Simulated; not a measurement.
**Thickness series in CuI**

Consider CuI in the zinc blende structure (space group F-43m, No. 216; a = 6.0230 Å). Axes: x, y, z lie along the cube axes.

Free-standing slabs (2 atom(s) a layer) normal to [110] with 15 Å of vacuum; in-plane cell held at bulk, atoms relaxed. The 3-layer slab rearranged on relaxing: the Cu atoms of its two outer layers sank inward until they were 2.54 Å from each other, across the film. The thicker slabs have no such contact between their faces, so the series doesn't show the effect of thickness alone.

All numbers come from r2SCAN (PAW; 500 eV plane waves; no SOC).

Candidates:
(a) 3 layers
(b) 4 layers
(c) 7 layers
(d) 1 layer
(e) 5 layers

For the base:

* **Band gap**: 1.67 eV

Problem. Order them by band gap, lowest first.

Solution. (a) 3 layers (1.23 eV), (c) 7 layers (1.93 eV), (e) 5 layers (2.02 eV), (b) 4 layers (2.13 eV), (d) 1 layer (2.72 eV)

Spin-orbit coupling, missing from the scalar runs, can matter with I. No phonon test of stability was made. All final runs are without spin polarisation.
